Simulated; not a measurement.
Worked sum: formation energy of SiO (Pnma) from the elements

We look at the formation energy of SiO (Pnma) from the elements. Reaction: Si (diamond) + 1/2 O2 (gas) → SiO (Pnma). The sign is products less reactants. The value is per atom of the solid.

SiO (Pnma), 8 atoms in the cell; this is a structure built by hand that this text hasn't matched to a measured one; metallic (partly filled levels) with PBE. Conventional cell: a = 8.034 Å, b = 2.596 Å, c = 4.510 Å, α = β = γ = 90.00°.

The program with PAW potentials; structures come from PBE+D3(BJ) relaxations, nuclei static, no net charge. The program runs with its default PAW set.

Total energies of the cells in eV, at zero smearing width. They compare only within one column; the weights balance every element.

```json
[
 {"cell": "SiO (Pnma)", "atoms": "8", "weight": "+1", "PBE+D3(BJ)": "-4815.86750"},
 {"cell": "Si (diamond)", "atoms": "2", "weight": "−2", "PBE+D3(BJ)": "-1272.24291"},
 {"cell": "O2 (gas)", "atoms": "2", "weight": "−2", "PBE+D3(BJ)": "-1129.94420"}
]
```

PBE+D3(BJ): (-4815.86750) − 2 × (-1272.24291) − 2 × (-1129.94420) = -11.493 eV; dividing by 8 atoms gives -1.44 eV/atom.

What follows from the PBE+D3(BJ) value: A formula unit of SiO has 2 atoms, so it forms with -1.4367 × 2 = -2.873 eV, or -277.2 kJ/mol at 96.485 kJ/mol per eV.
